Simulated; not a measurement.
# Response to strain in Ag2O

Base system: Ag₂O (space group Pn-3m, No. 224).

```xyz
6
Lattice="4.8124 0.0000 0.0000 0.0000 4.8124 0.0000 0.0000 0.0000 4.8124" Properties=species:S:1:pos:R:3 pbc="T T T"
Ag     3.6093     1.2031     3.6093
Ag     1.2031     3.6093     3.6093
Ag     3.6093     3.6093     1.2031
Ag     1.2031     1.2031     1.2031
O      0.0000     0.0000     0.0000
O      2.4062     2.4062     2.4062
```

Cartesian axes are those of the cell as printed.

Strains are applied to the cell and any free atomic positions relax.

The values are results of DFT with PBE, PAW potentials and a 420 eV plane-wave cutoff, no spin-orbit coupling, not measurements.

Notes on the quantities. pressure: mean of the normal stresses, compression positive; energy relative to the base: free energy F.

```
change                          volume per atom  pressure  energy relative to the base
------------------------------  ---------------  --------  ---------------------------
base                                   18.58 Å³   0.0 GPa                   0 meV/atom
uniaxial strain ε_zz = −3.00 %         18.02 Å³   2.3 GPa                +3.9 meV/atom
uniaxial strain ε_zz = −2.40 %         18.13 Å³   1.8 GPa                +2.5 meV/atom
uniaxial strain ε_zz = −1.80 %         18.24 Å³   1.3 GPa                +1.4 meV/atom
uniaxial strain ε_zz = −1.20 %         18.35 Å³   0.9 GPa                +0.6 meV/atom
uniaxial strain ε_zz = −0.60 %         18.46 Å³   0.4 GPa                +0.1 meV/atom
```

No phonon test of stability was made. No Hubbard U is applied, and correlation can decide whether such a compound is a metal. The final runs are not spin-polarised.
